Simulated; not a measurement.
Reference: ZnSe (P6_3mc), PBEsol with spin-orbit coupling, rigid bands (plane waves, PAW); axes and stresses refer to this cell.

```yaml
crystal:
  lattice:
    - [3.97607, 0.00000, 0.00000]
    - [-1.98803, 3.44338, 0.00000]
    - [0.00000, 0.00000, 6.53303]
  atoms:
    - { symbol: Zn, position: [0.33333, 0.66667, 0.00049] }
    - { symbol: Zn, position: [0.66667, 0.33333, 0.50049] }
    - { symbol: Se, position: [0.33333, 0.66667, 0.37451] }
    - { symbol: Se, position: [0.66667, 0.33333, 0.87451] }
```

* **electron conductivity mass**: 0.104 mₑ
* **hole conductivity mass**: 0.77 mₑ
* **Seebeck coefficient, n-type 1e19 cm⁻³**: -66 μV/K

### Question
After one change the values are electron conductivity mass 0.107 mₑ; hole conductivity mass 0.56 mₑ; Seebeck coefficient, n-type 1e19 cm⁻³ -68 μV/K. Which change was made?
(A) biaxial stress xx = yy = 2 GPa (compression positive)
(B) hydrostatic pressure 10 GPa
(C) biaxial stress xx = yy = 1 GPa (compression positive)
(D) biaxial stress xx = yy = -2 GPa (compression positive)

### Answer
A, biaxial stress xx = yy = 2 GPa (compression positive)

Masses are for dilute carriers at 300 K, harmonic means over directions unless an axis is named. Seebeck coefficients are for the stated density at 300 K, with one relaxation time for all states and whether or not that doping can be reached. Stresses and pressures are the targets of the relaxation.  The structure type is held under load, also where the real crystal would transform.

ZnSe (P6_3mc) is not the form stable at room temperature and pressure; it is a metastable, high-pressure, high- or low-temperature or hypothetical form.
